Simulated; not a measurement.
zinc-blende BP: the defect B interstitial

Level of theory: PBE, PAW (plane waves to 420 eV). Cell: 64 sites, 2×2×2; final energies on a 2×2×2 shifted mesh. Site at the start: void with 4P nearest. Finite-size correction: monopole term and site-potential alignment. Dielectric constants: PBE linear response of the host. Host gap at this level: 1.25 eV. These values are not converged in cell size to better than tenths of an eV. Levels are measured in PBE's own, too narrow, gap. Spin–orbit coupling is left out. Each state is the lowest found from its start.

Formation energies E_f are given with the Fermi level at the valence-band maximum. Chemical conditions: B-rich (Δμ(B) = -0.24 eV, bounded by B12P2 (R-3m), B6P (R-3m); only phases computed here count, gases as isolated molecules at 0 K); P-rich (Δμ(B) = -0.86 eV; only phases computed here count, gases as isolated molecules at 0 K). Reference phases: B: alpha boron.

The name describes the start; the neighbours show where the added atom ended.

| charge | moment (μB) | largest move off a lattice site (Å) | neighbours of the added atom at the end (Å) | image correction with alignment (eV) | E_f, B-rich (eV) | E_f, P-rich (eV) |
|---|---|---|---|---|---|---|
| +3* | not spin-polarised | 0.13 | B 1.80, B 1.80, B 1.81, P 2.11, P 2.11, P 2.11 | – | – | – |
| +2† | 1.0 | 0.11 | B 1.84, B 1.84, B 1.84, P 2.02, P 2.02, P 2.02 | 1.05 | – | – |
| +1 | not spin-polarised | 0.11 | B 1.85, B 1.85, B 1.85, P 1.95, P 1.95, P 1.95 | 0.32 | 5.56 | 6.18 |
| 0† | fractional | 0.10 | B 1.84, B 1.84, B 1.84, P 1.96, P 1.97, P 1.97 | 0.00 | 6.40 | 7.01 |

* At this level the carrier isn't localised at the defect: at charge +3 holes occupy the valence band. Such a state is shallow or no state of the defect, and this cell gives it no level.

† Not settled in this cell, so no level is given: charge +2: level within 0.1 eV of a band edge or past it; charge 0: fractional moment, a level filled in part.

Starting moments that weren't kept: charge 0 began with 1 μB and ended with 0.5.

No other site or start that was run ended lower by more than 0.1 eV.

Flagged in the runs: a strain field that reaches the edge of the cell.
